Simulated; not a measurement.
Start from Os in the hcp (Mg type) structure (space group P6_3/mmc, No. 194; a = 2.754 Å, c = 4.347 Å; relaxed with 0.1 eV smearing). Axes: x lies along a and z along c of the hexagonal cell.

Calculations: Kohn–Sham DFT with the PBE functional, run with PAW and 420 eV plane waves, no SOC.

Strains are applied to the cell and any free atomic positions relax.

One change was made to it. Results:

| quantity | base | after |
|---|---|---|
| energy relative to the base (free energy F) | 0 meV/atom | +9.3 meV/atom |
| pressure (mean of the normal stresses, compression positive) | 0.0 GPa | 0.3 GPa |

Task: Which change produced these results?
(A) tensor shear ε_xz = +0.86 %
(B) tensor shear ε_xz = +1.43 %
(C) tensor shear ε_xz = +0.29 %
(D) tensor shear ε_xz = +2.00 %
(E) tensor shear ε_xz = +1.71 %

Result: B, tensor shear ε_xz = +1.43 %. For comparison, the energy relative to the base in the other runs: tensor shear ε_xz = +0.86 % gives +3.4 meV/atom; tensor shear ε_xz = +2.00 % gives +18 meV/atom; tensor shear ε_xz = +1.71 % gives +13 meV/atom; tensor shear ε_xz = +0.29 % gives +0.4 meV/atom.

No phonon test of stability was made. All final runs are without spin polarisation.
